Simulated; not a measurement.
A (0001) superlattice of 6 layers of ZnSe and 6 of MgS (both in the wurtzite type), in-plane lattice that of ZnSe; the cell holds Zn6Se6Mg6S6 (ZnSe and MgS held in this type, which need not be the stable form). The layers are 19.9 Å (ZnSe) and 19.5 Å (MgS) thick, and the averaged potential energy of an electron has a slope of -0.9 MV/cm × e in ZnSe.

Calculation: PBE (plane waves to 420 eV, PAW). Spin–orbit coupling is left out. Its k-point mesh 9×9×1, Fermi–Dirac width 0.01 eV.

What slope would MgS have if the potential steps at the two interfaces cancelled, and what drop builds up across ZnSe?

The potential must return over a period, so the slope in MgS is −(-0.9) × 19.9 / 19.5 = +0.9 MV/cm × e if the steps at the two interfaces cancel. The supercell shows +1.9, so this estimate fails here: the two polar interfaces differ and their steps need not cancel, and in layers this thin the slope need not be uniform. Periodicity alone does not fix the slope. The drop across ZnSe is about 0.2 eV.
